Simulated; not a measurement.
The parent structure is a 10-atom supercell of LaAlO₃ (space group R-3c, No. 167; a = 5.412 Å, c = 13.193 Å (hexagonal axes)) at its relaxed geometry.

Method: PBE, PAW, cutoff 420 eV, spin-orbit coupling left out, earlier PAW set.

For the base:

The pressure comes out as 0.0 GPa and the mean distance from the defect site to its nearest host atoms is 1.92 Å.

Perturbation: a neutral La on a Al site (antisite), atoms relaxed at fixed cell, starting from a slightly rattled geometry.

Tabulated Pauling electronegativity and covalent radius: Al 1.61, 1.21 Å; La 1.10, 2.07 Å.

Task: What happens to the pressure and mean distance from the defect site to its nearest host atoms?

Result: The pressure goes from zero to 58.9 GPa; the mean distance from the defect site to its nearest host atoms rises by 0.26 Å, from 1.92 Å to 2.18 Å.

The magnetic state is the one reached from the starting moments; the real material's order can differ, and small cells can't hold many antiferromagnetic ones. In so small a cell the defect repeats every few ångströms: this is an ordered compound, not a dilute defect. Starting moments died away, wholly or in part, for La on a Al site (antisite); another magnetic solution may exist. The defect cell is spin-polarised and ends with 0.0 μB.
